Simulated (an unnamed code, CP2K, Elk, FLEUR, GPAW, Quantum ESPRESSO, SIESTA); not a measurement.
## One structure in several programs: I (P1, 4 atoms in the cell)

Self-consistent single point, at a second geometry (atoms moved at random). First geometry:

```xyz
4
Lattice="2.3950 -3.6350 0.0000 2.3950 3.6350 0.0000 0.0000 0.0000 9.7900" Properties=species:S:1:pos:R:3 pbc="T T T"
I      4.0523     0.0000     8.6446
I      3.1327     0.0000     3.7496
I      1.6573     0.0000     6.0404
I      0.7377     0.0000     1.1454
```

Second geometry:
```xyz
4
Lattice="2.3950 -3.6350 0.0000 2.3950 3.6350 0.0000 0.0000 0.0000 9.7900" Properties=species:S:1:pos:R:3 pbc="T T T"
I      4.0700     0.0311     8.5947
I      3.1290    -0.0045     3.7599
I      1.6247    -0.0094     6.0859
I      0.7563    -0.0172     1.1395
```

Shared settings, as the unnamed code writes them: kpoints.mp_grid.grid = 3 3 2; scf.occupations.method = fermi_dirac; scf.occupations.width = 0.02 eV. Potentials and cutoffs stand in the table.

```
code                                                                                                                                model  ΔF from the first geometry (meV/atom)  pressure (GPa)  largest force (eV/Å)  gap on the mesh (eV)           cutoff
----------------  -----------------------------------------------------------------------------------------------------------------------  -------------------------------------  --------------  --------------------  --------------------  ---------------
FLEUR                                                                        PBE, all-electron FLAPW (FLEUR), scalar-relativistic valence                                   -6.9               –                 0.286                 1.180  Kmax 4.2 1/bohr
Elk                                        PBE, all-electron FP-LAPW, Elk's shipped species files, APW+lo basis with extra local orbitals                                      –               –                     –                 1.187       rgkmax 7.5
CP2K                                                              PBE, GPW, DZVP-MOLOPT-SR-GTH basis, GTH-PBE potentials (GTH_POTENTIALS)                                  -14.3            1.39                 0.636                 1.062      grid 400 Ry
Quantum ESPRESSO                                                          PBE, PseudoDojo standard norm-conserving (PBE) pseudopotentials                                   -5.8            0.42                 0.240                 1.156            70 Ry
GPAW                                                                                         PBE, GPAW PAW datasets PBE (gpaw-data 1.0.1)                                   -8.8            0.71                 0.371                 1.167           600 eV
unnamed                                                                                                            PBE, default PAW files                                   -6.6            0.52                 0.273                 1.180          default
SIESTA            GGA PBE, numerical atomic orbitals DZP, PseudoDojo PBE standard norm-conserving potentials (rewritten from UPF to PSML)                                  -16.8            0.42                 0.768                 1.026      grid 400 Ry
```

Size of the force on each atom (eV/Å): Sizes of forces hide their directions.

```tsv
code	I1	I2	I3	I4
FLEUR	0.210	0.232	0.167	0.286
CP2K	0.554	0.568	0.496	0.636
Quantum ESPRESSO	0.165	0.191	0.125	0.240
GPAW	0.294	0.312	0.248	0.371
unnamed code	0.197	0.220	0.155	0.273
SIESTA	0.679	0.699	0.615	0.768
```

A dash marks a value that a program does not give, or that is left out as unsure.

Gaps are read on the mesh.

On the unnamed code's run: spin-orbit coupling is off.

The spread over the programs that give each value: ΔF from the first geometry within 11.0 meV/atom; pressure within 0.97 GPa; largest force within 0.528 eV/Å; gap on the mesh within 0.161 eV.

CP2K and SIESTA use small atom-centred bases, whose incompleteness enters pressures, forces and empty levels differently from a plane-wave cutoff. FLEUR and Elk treat all electrons, but the usual bases taken here (sphere radii, linearisation, local orbitals, empty states) were not tested for convergence, so the values are no reference for the others. The unnamed code's pressure is given at a fixed set of plane waves, as the other plane-wave codes print theirs. In the gap, SIESTA (by 0.141) lies more than 0.12 eV from the median of the plane-wave programs. In the force vectors, CP2K (by 0.365), GPAW (by 0.099) and SIESTA (by 0.497) lie more than 0.08 eV/Å from the median of the plane-wave programs.

The starting cell has typed, rounded lattice constants, without a prior relaxation at this level. For this run, on top of that: atoms moved at random.

Left out of this page: ABINIT (with a known weakness of the program).

Keys are those of the unnamed code.
